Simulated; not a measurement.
Start of a relaxation of fcc La (0 0 1) on Si0.75Ge0.25, ordered (0 0 1) (film strained to the substrate, faces as cut), prepared with a machine-learned potential:

```yaml
crystal:
  lattice:
    - [5.53257, 0.00000, -0.05448]
    - [0.00000, 5.53278, 0.05232]
    - [-2.55792, 2.55441, 24.03701]
  atoms:
    - { symbol: Ge, position: [0.05349, 0.01507, 0.13262] }
    - { symbol: Si, position: [0.55482, 0.51358, 0.13555] }
    - { symbol: Ge, position: [0.49372, 0.06501, 0.01949] }
    - { symbol: Si, position: [0.99111, 0.56692, 0.01494] }
    - { symbol: Si, position: [0.27472, 0.30873, 0.07691] }
    - { symbol: Si, position: [0.77941, 0.77246, 0.07679] }
    - { symbol: Ge, position: [0.16742, 0.90459, 0.36448] }
    - { symbol: Si, position: [0.66814, 0.40406, 0.36542] }
    - { symbol: Si, position: [0.83565, 0.24147, 0.19197] }
    - { symbol: Si, position: [0.33477, 0.73481, 0.19200] }
    - { symbol: Ge, position: [0.61380, 0.96011, 0.25035] }
    - { symbol: Si, position: [0.11312, 0.46038, 0.24944] }
    - { symbol: Si, position: [0.39120, 0.19033, 0.30747] }
    - { symbol: Si, position: [0.89134, 0.67260, 0.30735] }
    - { symbol: Ge, position: [0.28147, 0.78187, 0.59532] }
    - { symbol: Si, position: [0.78463, 0.27916, 0.60006] }
    - { symbol: Si, position: [0.94562, 0.12874, 0.42283] }
    - { symbol: Si, position: [0.44675, 0.62163, 0.42288] }
    - { symbol: Ge, position: [0.72639, 0.84511, 0.48231] }
    - { symbol: Si, position: [0.22434, 0.34559, 0.47924] }
    - { symbol: Si, position: [0.50321, 0.08131, 0.53805] }
    - { symbol: Si, position: [0.99817, 0.54471, 0.53813] }
    - { symbol: La, position: [0.86046, 0.20075, 0.75215] }
    - { symbol: La, position: [0.36139, 0.70000, 0.75408] }
    - { symbol: La, position: [0.30833, 0.25547, 0.64739] }
    - { symbol: La, position: [0.80617, 0.75671, 0.64462] }
    - { symbol: La, position: [0.96982, 0.08994, 0.97042] }
    - { symbol: La, position: [0.46726, 0.59129, 0.96772] }
    - { symbol: La, position: [0.41443, 0.14618, 0.86102] }
    - { symbol: La, position: [0.91564, 0.64460, 0.86328] }
```

All values below come from PBE (plane waves to 420 eV, PAW). No spin–orbit coupling; the runs are not spin-polarised. Its k-point mesh 6×6×1, Fermi–Dirac width 0.05 eV.

Held fixed: cell quantities a, b, gamma; free forces relaxed under 0.04 eV/Å.

Task: What does it relax into, and how much energy is released?

Result: The energy falls by 0.168 eV, and the end has space group P1.

```yaml
crystal:
  lattice:
    - [5.53260, -0.00003, -0.05115]
    - [-0.00002, 5.53280, 0.05020]
    - [-2.54890, 2.55043, 23.48688]
  atoms:
    - { symbol: Ge, position: [0.05080, 0.01589, 0.13077] }
    - { symbol: Si, position: [0.55100, 0.51572, 0.13106] }
    - { symbol: Ge, position: [0.49084, 0.07557, 0.01094] }
    - { symbol: Si, position: [0.99076, 0.57573, 0.01059] }
    - { symbol: Si, position: [0.27037, 0.30447, 0.07190] }
    - { symbol: Si, position: [0.77264, 0.78582, 0.07190] }
    - { symbol: Ge, position: [0.16871, 0.89793, 0.36640] }
    - { symbol: Si, position: [0.66868, 0.39794, 0.36641] }
    - { symbol: Si, position: [0.83001, 0.24290, 0.18959] }
    - { symbol: Si, position: [0.33031, 0.72989, 0.18958] }
    - { symbol: Ge, position: [0.60971, 0.95683, 0.24859] }
    - { symbol: Si, position: [0.10970, 0.45689, 0.24858] }
    - { symbol: Si, position: [0.38920, 0.18385, 0.30748] }
    - { symbol: Si, position: [0.88921, 0.67093, 0.30749] }
    - { symbol: Ge, position: [0.28723, 0.77956, 0.60405] }
    - { symbol: Si, position: [0.78745, 0.27927, 0.60438] }
    - { symbol: Si, position: [0.94839, 0.12507, 0.42537] }
    - { symbol: Si, position: [0.44810, 0.61202, 0.42539] }
    - { symbol: Ge, position: [0.72782, 0.83904, 0.48421] }
    - { symbol: Si, position: [0.22764, 0.33916, 0.48393] }
    - { symbol: Si, position: [0.50829, 0.06890, 0.54304] }
    - { symbol: Si, position: [0.00604, 0.55030, 0.54305] }
    - { symbol: La, position: [0.86167, 0.20429, 0.75284] }
    - { symbol: La, position: [0.36345, 0.70382, 0.75580] }
    - { symbol: La, position: [0.31222, 0.25469, 0.65345] }
    - { symbol: La, position: [0.81176, 0.75498, 0.65276] }
    - { symbol: La, position: [0.96651, 0.09995, 0.96210] }
    - { symbol: La, position: [0.46626, 0.60039, 0.96137] }
    - { symbol: La, position: [0.41499, 0.15192, 0.85905] }
    - { symbol: La, position: [0.91702, 0.64948, 0.86220] }
```
